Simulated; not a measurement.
Starting geometry of a relaxation of a model of amorphous Al₂₈O₄₃Na₂, as a machine-learned potential (CHGNet) left it. It is a model cell: composition and starting density were chosen by hand, and all elements were melted together.

```
CELL_PARAMETERS angstrom
      9.30586     0.00000     0.00000
      0.00000     9.30586     0.00000
      0.00000     0.00000     9.30586
ATOMIC_POSITIONS crystal
  Al 0.77220 0.25188 0.36412
  Al 0.52968 0.01209 0.80649
  Al 0.08807 0.81192 0.33922
  Al 0.28205 0.54473 0.26757
  Al 0.24825 0.29534 0.52450
  Al 0.25084 0.48802 0.83279
  Al 0.59790 0.48009 0.85471
  Al 0.23521 0.62555 0.54928
  Al 0.45231 0.27681 0.01388
  Al 0.66272 0.99426 0.27467
  Al 0.36403 0.97305 0.49393
  Al 0.75696 0.45957 0.09535
  Al 0.82961 0.60974 0.34885
  Al 0.45629 0.75397 0.71209
  Al 0.91163 0.76634 0.59276
  Al 0.23020 0.11033 0.80947
  Al 0.66240 0.50677 0.55893
  Al 0.11246 0.76534 0.81404
  Al 0.17182 0.25916 0.21277
  Al 0.88831 0.97331 0.80532
  Al 0.00834 0.25715 0.95081
  Al 0.51955 0.74638 0.32101
  Al 0.02197 0.55090 0.07587
  Al 0.95441 0.99173 0.13673
  Al 0.47863 0.27519 0.35397
  Al 0.78083 0.21771 0.68759
  Al 0.03513 0.09340 0.51064
  Al 0.70379 0.78939 0.99717
  O  0.39096 0.67724 0.20216
  O  0.63352 0.83857 0.17073
  O  0.36023 0.24525 0.17772
  O  0.30390 0.68714 0.80086
  O  0.05199 0.15665 0.10478
  O  0.38890 0.73575 0.51815
  O  0.93675 0.96127 0.61339
  O  0.16758 0.16082 0.64036
  O  0.08790 0.86127 0.15968
  O  0.11613 0.24017 0.38978
  O  0.81957 0.41142 0.27407
  O  0.12764 0.95313 0.86115
  O  0.83003 0.94537 0.99641
  O  0.84628 0.57587 0.54818
  O  0.10347 0.59768 0.91522
  O  0.87487 0.21734 0.52318
  O  0.15450 0.63532 0.37409
  O  0.39720 0.95212 0.68370
  O  0.63951 0.62036 0.38900
  O  0.09411 0.71745 0.63108
  O  0.18123 0.29595 0.88626
  O  0.63199 0.33655 0.01487
  O  0.56492 0.59778 0.69819
  O  0.68010 0.59981 0.97970
  O  0.40898 0.12154 0.90490
  O  0.90841 0.78359 0.39705
  O  0.35092 0.42273 0.39509
  O  0.71304 0.38636 0.73101
  O  0.41611 0.43323 0.90374
  O  0.38818 0.16497 0.47908
  O  0.52574 0.92796 0.39383
  O  0.91503 0.41115 0.99470
  O  0.62421 0.33940 0.47036
  O  0.69102 0.06050 0.73523
  O  0.89119 0.77302 0.79573
  O  0.84762 0.05352 0.28763
  O  0.55734 0.83871 0.87509
  O  0.61613 0.17674 0.26261
  O  0.91633 0.16911 0.81801
  O  0.15522 0.44652 0.16287
  O  0.17714 0.95296 0.43433
  O  0.22501 0.45442 0.64082
  O  0.87696 0.63500 0.15859
  Na 0.32073 0.84960 0.04733
  Na 0.93673 0.49658 0.75008
```

Level of theory: PBE, scalar-relativistic without spin-orbit coupling (plane waves to 420 eV, PAW). Sampling: the zone centre alone; Fermi-Dirac width 0.02 eV; no spin polarisation. The cell may change its shape at fixed volume.

Neighbours within Al-Al 2.66 Å, Al-O 2.40 Å, Al-Na 3.16 Å, O-O 1.58 Å, O-Na 2.78 Å, Na-Na 3.65 Å count as bonded. Two cations that share two anions don't count as bonded, nor two that share one unless they lie closer than Al-Al 2.59 Å, Al-Na 3.07 Å, Na-Na 3.55 Å.

Task: What does the relaxation do?

Result: The energy falls by 7 meV/atom in 17 steps, and the largest force component goes from 0.34 to 0.006 eV/Å. The calculation finished and met its thresholds. Stress components of up to 5.4 GPa stay. Mean coordination at one set of cut-offs (metal atoms count anions alone where O, N, F or Cl are present): Al 4.57 to 4.57, O 3.23 to 3.19, Na 5.50 to 4.50.

Task: Which 6 atoms move most, and how (Å, apart from the cell's own change and a common shift)?

Result: 
```csv
atom,dx,dy,dz
O63,-0.61,0.07,-0.14
Na73,-0.28,0.32,0.25
Na72,-0.04,0.30,0.28
O40,0.31,0.01,0.17
Al22,0.14,-0.07,-0.31
Al18,0.30,0.06,0.09
```
